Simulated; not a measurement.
Base system: ZrSe2 in the CdI2 type structure (space group P-3m1, No. 164; a = 3.660 Å, c = 5.841 Å; layered, stacked along the Cartesian z axis; relaxed with 0.1 eV smearing). Axes: x lies along a and z along c of the hexagonal cell.

Calculations: PBEsol-D3(BJ), without spin-orbit coupling.

For the base:

* **Volume per atom**: 22.59 Å³

One thing is altered: biaxial strain −2.50 %, plane normal [001], relaxed out of plane (Cartesian); in-plane vectors clamped, the third vector and the atoms free.

Predict the new volume per atom and in-plane stress.

The volume per atom falls by 0.895 Å³ (22.59 Å³ → 21.69 Å³); the mean in-plane stress (compression positive) is +3.5 GPa.

Stability against distortions was not tested. The final runs are not spin-polarised.
